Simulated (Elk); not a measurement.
A self-consistent single point of CdF2 (Fm-3m, 3 atoms in the cell) with Elk.

Level of theory: LDA (PW92), all-electron FP-LAPW, Elk's shipped species files, APW+lo basis with extra local orbitals in Elk.

```xyz
3
Lattice="0.0000 2.7208 2.7208 2.7208 0.0000 2.7208 2.7208 2.7208 0.0000" Properties=species:S:1:pos:R:3 pbc="T T T"
Cd     0.0000     0.0000     0.0000
F      1.3604     1.3604     1.3604
F      4.0812     4.0812     4.0812
```

Reference input (self-consistent single point, DFT, PBEsol, all-electron FP-LAPW, Elk's shipped species files, APW+lo basis with extra local orbitals): xctype = 22; rgkmax = 7.5; stype = 3; swidth = 0.000734986 Ha; ngridk = 7 7 7; tforce = true; gmaxvr = 18 1/bohr; lmaxapw = 10; lmaxo = 8; nxlo = 2; lorbcnd = true; lradstp = 2. This run's input differs from it in these lines:

```diff
@@ -4,3 +4,3 @@
 xctype
-  22
+  3
```

Output, abridged:

```
│ Self-consistent loop started │
│ Loop number : 1 │
 total energy                :     -5796.12571952
│ Loop number : 2 │
 total energy                :     -5796.11150063
RMS change in Kohn-Sham potential (target) :   0.1824249854     (  0.1000000000E-05)
Absolute change in total energy (target)   :   0.1421888623E-01 (  0.1000000000E-03)
│ Loop number : 3 │
 total energy                :     -5795.15709818
RMS change in Kohn-Sham potential (target) :   0.1367626075     (  0.1000000000E-05)
Absolute change in total energy (target)   :   0.9579571762     (  0.1000000000E-03)
│ Loop number : 4 │
   [... lines left out ...]
Absolute change in total energy (target)   :   0.4656499459E-03 (  0.1000000000E-03)
│ Loop number : 14 │
 total energy                :     -5789.79206260
RMS change in Kohn-Sham potential (target) :   0.1338639395E-06 (  0.1000000000E-05)
Absolute change in total energy (target)   :   0.1538091337E-03 (  0.1000000000E-03)
│ Loop number : 15 │
 total energy                :     -5789.79206626
RMS change in Kohn-Sham potential (target) :   0.7156663944E-07 (  0.1000000000E-05)
Absolute change in total energy (target)   :   0.4211259329E-04 (  0.1000000000E-03)
Convergence targets achieved

│ Loop number : 16 │

Energies :
 Fermi                       :     0.266414862201E-01
 total energy                :     -5789.79206487

Density of states at Fermi energy :   0.1360668548E-06
 (states/Hartree/unit cell)

Estimated indirect band gap :   0.1009878184
 from k-point     20 to k-point      1
Estimated direct band gap   :   0.1177849763
 at k-point      1

Charges :
 core                        :    34.00000000
 valence                     :    32.00000000
 interstitial                :    2.684025924
 muffin-tins (core leakage)
  species :    1 (Cd)
   atom    1                 :    45.97160247     (  0.8623706599E-03)
  species :    2 (F)
   atom    1                 :    8.672185803     (  0.4064288905E-09)
   atom    2                 :    8.672185803     (  0.4064288905E-09)
   [... lines left out ...]
   total force               :     0.00000000    0.00000000    0.00000000
   total magnitude           :     0.00000000
  atom :    2
   Hellmann-Feynman          :     0.00000000   -0.00000000   -0.00000000
   IBS                       :    -0.00000000    0.00000000    0.00000000
   total force               :    -0.00000000    0.00000000   -0.00000000
   total magnitude           :     0.00000000
```

The run converged in 16 iterations. The count includes the last loop, which Elk runs after its targets are met. Against the reference run the gap on the mesh goes from 2.892 to 2.748 eV.

The starting cell comes from a database of computed structures (which also holds hypothetical and non-ambient phases and stackings), without a prior relaxation at this level. Its lattice was rescaled by a random factor within 2.5 % of one. Values depend on the basis (sphere radii, cutoffs, local orbitals), which need not be converged.
